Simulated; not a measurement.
For Ta₂N (P-31m, No. 162; structure not from a measured cell), PBE (plane waves, PAW) gives:

| Item | Value |
|---|---|
| lattice parameter a | 5.314 Å |
| lattice parameter c | 4.956 Å |

Q: What does r²SCAN+rVV10 (plane waves, PAW) give for the same quantities?

A: 
- lattice constant a: 5.279 Å (decreases by 0.7 %)
- lattice parameter c: 4.920 Å (drops by 0.7 %)

Changes are worked out from the printed values.

Unless a cell is named, each level is at its own relaxed cell (PBE 13.47, r²SCAN+rVV10 13.20 Å³/atom).

Levels without +SOC leave out spin–orbit coupling, which shifts energies and cells of such heavy elements.

Caveats: the relaxation could not lower the start's symmetry, so the cell can be a saddle point above a distorted one (PBE, r²SCAN+rVV10). The program's density-functional and Hartree–Fock values are scalar-relativistic unless marked +SOC, with PAW data made under PBE.
